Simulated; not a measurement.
Cl on the 1x1 (111) surface of fcc Cu, one in a 1x1 cell, energies for each (5.7 Å²). Energies are against ½ Cl2(g), without zero-point or thermal terms; each row is named by its start.

Method: PBE (plane waves to 420 eV, PAW).

### Question
Which site is lowest in energy at this full coverage?
A) hollow Cu-Cu-Cu over Cu at depth 2.1 Å
B) top Cu
C) bridge Cu-Cu (span 2.6 Å)
D) hollow Cu-Cu-Cu over Cu at depth 4.1 Å

### Answer
B, top Cu. Adsorption energies: top Cu 0.49 eV; bridge Cu-Cu (span 2.6 Å) 0.62 eV; hollow Cu-Cu-Cu over Cu at depth 2.1 Å 0.64 eV; hollow Cu-Cu-Cu over Cu at depth 4.1 Å 0.64 eV. All are positive, so no site binds Cl against Cl2 at this coverage, where neighbouring Cl atoms sit only 2.6 Å apart and repel each other. The order doesn't carry over to sparse Cl, which prefers the hollows.
